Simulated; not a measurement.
# Si (zinc blende type) under epitaxial strain on (001)

In-plane vectors held, the normal and the atoms relaxed at PBE; strains carry about 0.1 % of mesh error. Materials are held in the type named, stable or not.

Values marked by level come from PBE (plane waves to 420 eV, PAW); r2SCAN (plane waves to 500 eV, PAW); PBE with spin-orbit coupling (plane waves to 420 eV, PAW); HSE06 (plane waves to 420 eV, PAW); HSE06 with spin-orbit coupling (plane waves to 420 eV, PAW). Geometries and values that name no level are of the first. Values not marked SOC have no spin–orbit coupling; PBE gaps are too small against experiment. HSE06 ran on meshes of its own (5×5×4, 5×5×3, 4×4×3); its edges and gaps are taken over the mesh and over extra points off it, mostly where PBE has its edges. HSE06+SOC ran on a coarser mesh than HSE06, so the small differences between their columns can't be read as the effect of spin–orbit coupling. PBE gaps are taken over the k-mesh alone.

| in-plane lattice of | strain a1 (%) | strain a2 (%) | strain along the normal (%) | PBE gap (eV) | HSE06 gap (eV) | HSE06+SOC gap (eV) |
|---|---|---|---|---|---|---|
| Si -3 % | -2.97 | -2.97 | +2.17 | 0.26 | 0.81 | 0.79 |
| Si -1 % | -0.97 | -0.97 | +0.70 | 0.50 | 1.06 | 1.04 |
| GaP | +0.67 | +0.67 | [?] | 0.50 | 1.05 | – |
| Si +1 % | +1.03 | +1.03 | -0.78 | 0.44 | 0.99 | 1.00 |
| Ge -2 % | +3.31 | +3.31 | -2.49 | [?] | 0.62 | 0.62 |
| Ge | +5.42 | +5.42 | -4.19 | 0.00 | 0.28 | 0.28 |
| Ge +2 % | +7.53 | +7.53 | -5.94 | 0.00 | 0.00 | 0.00 |
| Ge +3 % | +8.58 | +8.58 | -6.99 | 0.00 | 0.00 | 0.00 |

Problem. Complete the blanks.

Solution. 
- GaP, strain along the normal (%): -0.52
- Ge -2 %, PBE gap (eV): 0.10
